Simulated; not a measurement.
The starting structures come from a database of crystals and need not be the phases stable at ambient conditions.

The decay constant κ of evanescent states in the gap governs leakage through a thin film.

Input:

```
CELL_PARAMETERS angstrom
      5.50153     0.00000     0.00000
      2.75077     6.09796     0.00000
      2.75077     0.00000     2.75077
ATOMIC_POSITIONS crystal
  Bi 0.35449 0.29103 0.00000
  Bi 0.64551 0.70897 0.00000
  Se 0.00000 0.00000 0.00000
  O  0.25000 0.50000 0.50000
  O  0.75000 0.50000 0.50000
```

The cell was relaxed by PBE-D3(BJ).

Transport runs along the normal of the first two printed cell vectors, the (110) plane of the conventional cell.

No gap correction and no spin-orbit coupling; mid-gap is the computed energy nearest the middle.

**Question.** Estimate the band gap and the smallest decay constant κ at mid-gap that the program with r2SCAN returns for this system.

**Answer.** Gap 0.89 eV on a 12×12×12 mesh; κ = 0.117 1/Å, at the zone centre.
